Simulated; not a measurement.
CrI3: response to strain

Consider CrI3 in the BiI3 type structure (space group R-3, No. 148; ferromagnetic; layered, stacked along the Cartesian z axis).

```
CELL_PARAMETERS angstrom
      3.40891     1.96813     6.49190
     -3.40891     1.96813     6.49190
      0.00000    -3.93627     6.49190
ATOMIC_POSITIONS crystal
  Cr 0.33385 0.33385 0.33385
  Cr 0.66615 0.66615 0.66615
  I  0.07827 0.73183 0.42932
  I  0.42932 0.07827 0.73183
  I  0.73183 0.42932 0.07827
  I  0.92173 0.26817 0.57068
  I  0.57068 0.92173 0.26817
  I  0.26817 0.57068 0.92173
```

Cartesian axes are those of the cell as printed.

Strains are applied to the cell and any free atomic positions relax.

Level of theory: DFT with PBE-D3(BJ), PAW potentials and a 420 eV plane-wave cutoff, without spin-orbit coupling, earlier PAW set.

Candidates:
(a) tensor shear ε_yz = +0.66 %
(b) isotropic strain +3.43 %
(c) isotropic strain +4.51 %

Notes on the quantities. energy relative to the base: free energy F.

Question: Order them by energy relative to the base, highest first.

Answer: (c) isotropic strain +4.51 % (+29 meV/atom), (b) isotropic strain +3.43 % (+17 meV/atom), (a) tensor shear ε_yz = +0.66 % (+0.1 meV/atom)

The magnetic state is the one reached from the starting moments; the real material's order can differ, and small cells can't hold many antiferromagnetic ones. No phonon test of stability was made.
